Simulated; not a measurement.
# MgTe: response to strain

Take MgTe in the zinc blende structure (space group F-43m, No. 216; a = 6.509 Å) as the base. Axes: x, y, z lie along the cube axes.

Strains are applied to the cell and any free atomic positions relax; under biaxial strain the out-of-plane vector relaxes too.

Calculations: PBE (PAW, without spin-orbit coupling).

Candidates:
(a) biaxial strain +1.00 %, plane normal [001], relaxed out of plane
(b) biaxial strain −0.50 %, plane normal [001], relaxed out of plane
(c) biaxial strain +0.50 %, plane normal [001], relaxed out of plane
(d) biaxial strain −2.50 %, plane normal [001], relaxed out of plane
(e) biaxial strain +2.50 %, plane normal [001], relaxed out of plane

**Question.** Order them by out-of-plane strain, highest first.

**Answer.** (d) biaxial strain −2.50 %, plane normal [001], relaxed out of plane (+3.14 %), (b) biaxial strain −0.50 %, plane normal [001], relaxed out of plane (+0.63 %), (c) biaxial strain +0.50 %, plane normal [001], relaxed out of plane (-0.68 %), (a) biaxial strain +1.00 %, plane normal [001], relaxed out of plane (-1.34 %), (e) biaxial strain +2.50 %, plane normal [001], relaxed out of plane (-3.43 %)

No phonon test of stability was made.
